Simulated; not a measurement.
Base system: GaP in the zinc blende structure (space group F-43m, No. 216).

```cif
data_Ga4P4
_chemical_formula_sum 'P4 Ga4'
_space_group_name_H-M_alt 'F-43m'
_space_group_IT_number 216
_space_group_name_Hall 'F -4 2 3'
_cell_length_a 5.50603
_cell_length_b 5.50603
_cell_length_c 5.50603
_cell_angle_alpha 90.000
_cell_angle_beta 90.000
_cell_angle_gamma 90.000
loop_
_atom_site_label
_atom_site_type_symbol
_atom_site_symmetry_multiplicity
_atom_site_Wyckoff_symbol
_atom_site_fract_x
_atom_site_fract_y
_atom_site_fract_z
_atom_site_occupancy
P1 P 4 c 0.25000 0.25000 0.25000 1
Ga1 Ga 4 a 0.00000 0.00000 0.00000 1
```
(The calculation used a cell of 2 atoms; values per cell refer to that cell.)

Computed with PBE, no spin-orbit coupling.

One change was made to it. Results:

```json
[
 {"quantity": "lattice parameter a", "base": "5.506 Å", "after": "5.499 Å"},
 {"quantity": "valley order (the lowest conduction-band minima on the path, energy above the VBM, named in the base's zone)", "base": "Γ 1.58 eV; L along ⟨111⟩ 1.58 eV; a point along ⟨100⟩, about 1.0 Å⁻¹ from Γ 1.64 eV", "after": "L along ⟨111⟩ 1.59 eV; Γ 1.61 eV; a point along ⟨100⟩, about 1.0 Å⁻¹ from Γ 1.64 eV"}
]
```

Question: Which change produced these results?
A. pressure 0.3 GPa
B. pressure −1 GPa
C. pressure 3 GPa

Answer: A, pressure 0.3 GPa. For comparison, the valley order in the other runs: pressure −1 GPa gives Γ 1.47 eV; L along ⟨111⟩ 1.54 eV; a point along ⟨100⟩, about 1.0 Å⁻¹ from Γ 1.67 eV; pressure 3 GPa gives a point along ⟨100⟩, about 1.0 Å⁻¹ from Γ 1.58 eV; L along ⟨111⟩ 1.69 eV; Γ 1.88 eV.

Load acts through the strain it causes; cell and atoms are relaxed under it. Whether these cells are dynamically stable was not tested. GaP turns to a denser phase only at pressures far above those applied here.
